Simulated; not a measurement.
NbN (model structure, started from the NbAs type, I4₁md, No. 109, 4 atoms in the cell), treated with PBEsol (PAW).

Settings: plane-wave cutoff 500 eV, 20×20×20 k mesh, Fermi–Dirac smearing 0.05 eV, no spin polarisation, scalar-relativistic PAW data made under PBE.

Cell (relaxed at this level):

Space group I4₁md (No. 109); a = b = 2.8861 Å, c = 10.2422 Å, α = β = γ = 90.00°

```json
[
 {"atom": "Nb", "site": "4a", "symmetry": "2mm.", "x": "0.0000", "y": "0.0000", "z": "0.4989"},
 {"atom": "N", "site": "4a", "symmetry": "2mm.", "x": "0.0000", "y": "0.0000", "z": "0.9171"}
]
```
(The calculation used a cell of 4 atoms; values per cell refer to that cell.)

Q: Give the computed band gap.

A: 
band gap: 0.31 eV (on the SCF k mesh)

Note: the relaxation could raise the start's symmetry but not lower it, so the cell can be a saddle point.

Spin–orbit coupling is not included.

Computed values are for the static lattice.

Computing time: very roughly 8 core-minutes.

A model structure was made by putting elements into a prototype or built by hand; it is no filed structure, need not be a known phase, and can be a saddle point held by its symmetry.
